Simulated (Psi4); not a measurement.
Psi4 1.11, BP86/def2-svp: Ga2(mu-NH2)2(Cl)4 ([NH2][Ga]([Cl])[Cl].[NH2][Ga]([Cl])[Cl]), 12 atoms. The geometry is a generated start, not checked to be a minimum at this level.

```
Quantity                              Value
--------------------------  ---------------
task                                 energy
method                                 bp86
basis                              def2-svp
memory                                 3 GB
maxiter                                 100
keys of the molecule block      symmetry c1
scf_type                       df (default)
e_convergence               1e-06 (default)
d_convergence               1e-06 (default)
dft_radial_points              75 (default)
dft_spherical_points          302 (default)
basis functions                         184
grid points                          251806
```

```xyz
12

Ga     1.4397    -0.0419    -0.0727
Ga    -1.4385     0.0391    -0.0670
N      0.0402     1.4452     0.0450
H      0.0657     2.1401    -0.7017
H      0.0470     1.9622     0.9242
Cl     2.5313    -0.0445     1.6942
Cl     2.2079    -0.0909    -1.9967
N     -0.0397    -1.4424     0.0886
H     -0.0556    -2.1634    -0.6361
H     -0.0551    -1.9312     0.9870
Cl    -2.5079     0.0957     1.7143
Cl    -2.2350     0.0320    -1.9791
```

With the defaults (diis = true, scf_initial_accelerator = adiis, damping_percentage = 0, guess = auto, which took SAD, soscf = false, soscf_start_convergence = 0.01, level_shift = 0, level_shift_cutoff = 0.01, diis_max_vecs = 10, diis_start = 1) it converges in 11 SCF iterations. One run each on 2 threads, with these changes:
- level_shift = 0.1, level_shift_cutoff = 0.001
- diis_max_vecs = 3
- guess = sapgau
- diis_start = 4
- guess = sadno
- soscf = true, soscf_start_convergence = 0.1
- guess = modhuckel
- diis = false, scf_initial_accelerator = none, damping_percentage = 60
- guess = sap

**Question.** Which runs fail or end elsewhere than the default run?

**Answer.** No convergence: diis = false, scf_initial_accelerator = none, damping_percentage = 60 (the run ends without SCF convergence in 100 iterations). The rest reach the solution of the defaults.

```tsv
setting	SCF iterations	JK calls	end
soscf = true, soscf_start_convergence = 0.1	9	35	same solution
guess = modhuckel	10	33	same solution
guess = sadno	10	10	same solution
the defaults	11	12	same solution
guess = sap	11	11	same solution
guess = sapgau	11	11	same solution
level_shift = 0.1, level_shift_cutoff = 0.001	11	12	same solution
diis_max_vecs = 3	19	20	same solution
diis_start = 4	22	23	same solution
diis = false, scf_initial_accelerator = none, damping_percentage = 60	100	101	no convergence
```

An SOSCF iteration holds several JK calls; a Hückel guess adds calls on atoms. 2 further runs of the study ended by our limits or in an error and are left out.
